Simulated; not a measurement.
# wurtzite GaN (0 0 1) on diamond (1 1 1) (film strained to the substrate, started from cuts of the bulks and a machine-learned relaxation; slabs C98 and Ga24N24, which can lie off the formulas)

A periodic stack without vacuum, wurtzite GaN (0 0 1) on diamond (1 1 1) (film strained to the substrate, started from cuts of the bulks and a machine-learned relaxation; slabs C98 and Ga24N24, which can lie off the formulas): substrate slab C98, film Ga24N24, surface cells [[-2, 3], [-3, 1]] and [[0, -2], [2, 0]], film strained by +3.8 and +3.8 %, outermost planes C/C and N/Ga as cut, which need not be the usual terminations and can put a slab off its formula.

The start was prepared with a machine-learned potential, and the result is one local minimum, with the in-plane cell held and forces under 0.04 eV/Å; the film can end far from its bulk form.

Methods: PBE (plane waves to 420 eV, PAW); HSE06 (plane waves to 420 eV, PAW). Geometries and values that name no level are of the first. Scalar-relativistic, without spin–orbit coupling; PBE gaps are too small against experiment. Its k-point mesh 4×4×1, Fermi–Dirac width 0.05 eV. HSE06 ran on meshes of its own (9×9×9, 6×6×3); its edges and gaps are taken over the mesh and over extra points off it, mostly where PBE has its edges.

- interface area: 38.7 Å²
- period: 30.75 Å
- heights between the nearest atoms of the two slabs at the two interfaces: 1.05 and 1.91 Å
- C–Ga contacts across the interfaces within 1.22 times the sum of covalent radii: 8, mean 2.15 Å
- C–N contacts across the interfaces within 1.22 times the sum of covalent radii: 4, mean 1.36 Å
- PBE gap of the stack on the mesh, by band count: 0.47 eV
- two interfaces: unlike, so that offsets are their mean
- Fermi level over the substrate's valence edge (PBE): +0.29 eV
- valence offset, film less substrate (PBE): -0.96 eV
- conduction offset (PBE): -3.85 eV
- valence offset, film less substrate (HSE06 edges on the PBE line-up): -1.12 eV
- conduction offset (HSE06 edges on the PBE line-up): -3.99 eV
- spin-polarised check at this geometry: falls back to no moment

```xyz
146
Lattice="6.6818 0.0000 -0.0044 3.3409 5.7866 -0.0050 1.5311 -1.5994 30.7465" Properties=species:S:1:pos:R:3 pbc="T T T"
C      3.1057     4.4933     1.1563
C      8.0609     4.5479     1.1534
C      3.9375     2.9873     0.8993
C      5.5994     3.0903     1.2339
C      6.5189     1.7022     0.8982
C      5.6310     0.2301     1.1571
C      6.3417     4.5806     0.8969
C      3.5987     4.6813     2.6264
C      7.9784     4.0294     2.6240
C      3.3191     2.3283     2.4161
C      5.6004     3.0911     2.7246
C      7.4013     1.4968     2.4139
C      5.2240     0.5625     2.6276
C      6.0804     5.4479     2.4127
C      6.0816     1.7146     3.1671
C      3.7191     0.8587     2.8808
C      8.9417     5.0202     3.2498
C      1.2670     0.0504     2.8826
C      6.5526     4.1962     3.1653
C      4.1679     3.3633     3.1673
C      1.7930     2.5781     2.8812
C      6.0902     1.7068     4.6717
C      3.6895     0.8836     4.5675
C      8.9428     5.0210     4.7144
C      1.3043     0.0659     4.5692
C      6.5572     4.2079     4.6699
C      4.1575     3.3618     4.6721
C      8.4705     2.5403     4.5636
C      5.1185     4.4803     5.1446
C      2.7322     3.6307     5.1707
C      4.6417     1.9800     5.1469
C      7.0457     2.8171     5.1445
C      2.2613     1.1635     5.0747
C      6.5709     0.3380     5.1693
C      7.5034     5.3084     5.1661
C      5.1199     4.4804     6.6924
C      2.7325     3.6323     6.7080
C      4.6432     1.9816     6.6955
C      7.0459     2.8181     6.6927
C      2.2625     1.1642     6.6698
C      6.5716     0.3380     6.7061
C      7.5053     5.3092     6.7027
C      7.5220     1.4420     7.2059
C      5.1287     0.6125     7.2175
C      3.6922     4.7456     7.2171
C      2.7342    -0.2074     7.2090
C      7.9889     3.9223     7.2151
C      5.6035     3.0946     7.1988
C      3.2140     2.2584     7.2100
C      7.5208     1.4434     8.7523
C      5.1295     0.6110     8.7614
C      3.6915     4.7477     8.7622
C      2.7366    -0.2096     8.7546
C      7.9913     3.9241     8.7605
C      5.6048     3.0960     8.7522
C      3.2162     2.2609     8.7580
C      6.5615     4.2041     9.2679
C      4.1662     3.3706     9.2663
C      6.0880     1.7146     9.2614
C      8.4730     2.5462     9.2747
C      3.6943     0.8789     9.2729
C      1.3075     0.0674     9.2765
C      8.9433     5.0225     9.2854
C      6.5628     4.2044    10.8159
C      4.1665     3.3704    10.8067
C      6.0875     1.7156    10.7979
C      8.4727     2.5494    10.8244
C      3.6970     0.8781    10.8174
C      1.3093     0.0686    10.8223
C      8.9450     5.0229    10.8517
C      2.2743     1.1693    11.3375
C      6.5608     0.3437    11.3498
C      5.1255     4.4738    11.3085
C      4.1765    -0.4929    11.3896
C      9.4230     3.6475    11.3690
C      7.0331     2.8285    11.3103
C      4.6498     1.9831    11.2797
C      2.2818     1.1769    12.8824
C      6.5711     0.3565    12.9161
C      5.1218     4.4614    12.8215
C      4.1746    -0.4926    13.0345
C      9.4298     3.6353    12.9679
C      7.0165     2.8242    12.8309
C      4.6585     1.9831    12.7636
C      7.9657     3.8598    13.5022
C      5.5658     3.0737    13.3274
C      7.5243     1.4768    13.3626
C      3.2819     2.2473    13.4087
C      5.1502     0.6642    13.4463
C      2.6988    -0.2183    13.4210
C     10.4016     4.7640    13.4158
C      7.7920     3.1864    14.9431
C      5.2338     2.8063    14.8095
C      7.6168     1.8443    14.7968
C      3.8466     2.2018    14.8414
C      5.0568     1.2625    14.8811
C      2.2328    -0.3099    14.8486
C     10.8538     4.9033    14.8621
Ga     3.5760     1.5248    16.7397
Ga     7.1198     1.4892    16.6879
Ga     5.5717     3.9799    16.6943
Ga     8.7574     4.8033    16.8890
Ga     2.0935     0.4462    19.3090
Ga     5.4380     0.5902    19.3670
Ga     3.7682     3.4282    19.3452
Ga     7.1658     3.3951    19.3344
N      3.6939     1.5120    18.7141
N      7.1529     1.4507    18.6796
N      5.4773     4.2611    18.7055
N      8.8059     4.4676    18.8006
N      2.7545    -0.0526    16.0001
N      5.3349     0.8363    16.2585
N      3.7110     4.6501    16.0355
N      7.5912     3.5451    16.2674
Ga     3.7614     1.4914    21.9226
Ga     7.1345     1.4830    21.9227
Ga     5.4578     4.3592    21.9152
Ga     8.7977     4.3904    21.9106
Ga     8.7911     0.5086    24.4992
Ga     5.4485     0.5324    24.4959
Ga    10.4643     3.4162    24.5047
Ga     7.1375     3.4149    24.4949
N      3.7696     1.4886    23.8920
N      7.1296     1.4835    23.8893
N      5.4578     4.3668    23.8869
N      8.8007     4.3895    23.8828
N      2.1070     0.4918    21.2920
N      5.4434     0.5563    21.3239
N      3.7760     3.4150    21.3138
N      7.1419     3.4022    21.3068
Ga     3.7516     1.4659    27.0806
Ga     7.1272     1.4873    27.0937
Ga     2.1521    -1.4258    27.0837
Ga     5.4550    -1.3642    27.0807
Ga     8.7203     0.4358    29.7357
Ga     5.4212     0.6378    29.7380
Ga    10.4696     3.4177    29.4589
Ga     7.2455     3.3939    29.7354
N      3.6946     1.4741    29.0617
N      7.1284     1.4888    29.0282
N      2.1765    -1.4781    29.0646
N      5.4919    -1.3163    29.0617
N      8.7869     0.4978    26.4639
N      5.4411     0.5444    26.4625
N     10.4671     3.4165    26.4891
N      7.1527     3.4185    26.4609
```
